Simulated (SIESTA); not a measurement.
# SIESTA on Cr12BP3 (P1, 16 atoms in the cell)

No slip was planted in this input, yet its SCF did not converge at the first settings. Method: DFT without spin polarization (magnetic order was not tried), LDA PW92, numerical atomic orbitals DZP, PseudoDojo LDA standard norm-conserving potentials (rewritten from UPF to PSML).

Input:

```
# files in the folder: Cr.psml B.psml P.psml (PseudoDojo LDA standard)
SystemName  Cr12BP3
SystemLabel Cr12BP3

NumberOfAtoms                16
NumberOfSpecies              3
%block ChemicalSpeciesLabel
  1 24 Cr
  2 5 B
  3 15 P
%endblock ChemicalSpeciesLabel
LatticeConstant              1.0 Bohr
%block LatticeVectors
     8.432808345    0.000000000    0.000000000
     4.093239383   11.955172803    0.000000000
     4.141642827   -0.344975173   12.057800050
%endblock LatticeVectors
AtomicCoordinatesFormat      Ang
%block AtomicCoordinatesAndAtomicSpecies
     3.253864024    6.064649702    2.530782197  1
     3.206410254    0.219091891    3.849484153  1
     7.796845104    3.719534451    6.019437030  1
     3.404321659    2.405124558    0.388649229  1
     5.537804951    6.198046960    1.169584693  1
     5.585699707   -0.002712124    5.286803563  1
     5.427862458    5.047188641    6.242953406  1
     1.118451055    1.160038325    0.244445115  1
     4.445015318    1.976529624    2.424543326  1
     4.375957271    4.107876390    3.922224281  1
     2.147031936    3.711174355    2.057205678  1
     6.613295328    2.231350854    4.184918235  1
     2.253541262    1.516470243    2.121714687  2
     6.590985241    4.632097856    4.206931695  3
     4.395205725    4.194442517    1.590839365  3
     4.409005753    1.969850318    4.805123539  3
%endblock AtomicCoordinatesAndAtomicSpecies

XC.functional                LDA
XC.authors                   PW92
PAO.BasisSize                DZP
PAO.EnergyShift              0.01 Ry
MeshCutoff                   400 Ry
%block kgrid.MonkhorstPack
    5   0   0  0.0
    0   3   0  0.0
    0   0   3  0.0
%endblock kgrid.MonkhorstPack
OccupationFunction           MP
OccupationMPOrder            0
ElectronicTemperature        100.0 meV

MaxSCFIterations             150
SCF.Mixer.Method             Broyden
SCF.Mixer.Weight             0.2
SCF.Mixer.History            8
SCF.DM.Tolerance             1.0E-05
Diag.ParallelOverK           true
WriteForces                  true
```

Log, with long lists cut:

```
        iscf     Eharris(eV)        E_KS(eV)     FreeEng(eV)     dDmax    Ef(eV) dHmax(eV)
   scf:    1   -29139.623200   -29538.667264   -29538.715983  1.153337 -0.279066 21.272601
   scf:    2   -29731.328826   -29662.657438   -29662.713834  0.507390 -2.408935 12.816647
   scf:    3   -29393.108548   -29595.112523   -29595.178523  0.530309 -3.359150 28.900170
   scf:    4   -29648.729868   -29679.468006   -29679.533532  0.367225 -3.652323  7.363202
   scf:    5   -29680.698475   -29683.273244   -29683.337201  0.117750 -3.685649  4.097865
   [... 141 lines left out ...]
   scf:  147   -29685.331783   -29685.331785   -29685.399589  0.000061 -3.911341  0.003199
   scf:  148   -29685.331783   -29685.331785   -29685.399589  0.000058 -3.911341  0.003125
   scf:  149   -29685.331783   -29685.331785   -29685.399589  0.000062 -3.911344  0.002903
   scf:  150   -29685.331783   -29685.331785   -29685.399589  0.000047 -3.911338  0.002988
SCF_NOT_CONV: SCF did not converge in maximum number of steps (required).
SCF_NOT_CONV: SCF did not converge in maximum number of steps (required).
Geom step, scf iteration, dDmax, dHmax:    0   150      0.000047     0.000220
Geom step, scf iteration, dDmax, dHmax:    0   150      0.000047     0.000220

ABNORMAL_TERMINATION
ABNORMAL_TERMINATION
Stopping Program from Node:    0
Stopping Program from Node:    0
```

Q: Which changes of the SCF settings fix it?

A: Several could work. Of those tried, two converged: lowering SCF.Mixer.Weight from 0.2 to 0.05, or to 0.02. Both runs also had MaxSCFIterations raised to 300, but they needed only 25 and 32 iterations, so the smaller weight is what helped. The runs marked "time limit" were cut off by the clock, so they don't show whether those changes would work.

```
change                                                                                                     ending  iterations  energy (eV/atom)  net moment (μB/atom)
-----------------------------------------------------------------------------------------------------  ----------  ----------  ----------------  --------------------
MaxSCFIterations: 150 → 300; SCF.Mixer.Weight: 0.2 → 0.02                                               converged          32        -1855.3375                     –
MaxSCFIterations: 150 → 300; SCF.Mixer.Weight: 0.2 → 0.1; SCF.Mix: default → density                   time limit          87                 –                     –
MaxSCFIterations: 150 → 300; SCF.Mixer.Weight: 0.2 → 0.05                                               converged          25        -1855.3375                     –
MaxSCFIterations: 150 → 300; SCF.Mixer.Weight: 0.2 → 0.3                                               time limit          77                 –                     –
OccupationFunction: MP → FD; OccupationMPOrder: 0 → default; ElectronicTemperature: 100 meV → 200 meV  time limit          71                 –                     –
```

The starting cell comes from a database of computed structures (which also holds hypothetical and non-ambient phases and stackings), without a prior relaxation at this level.
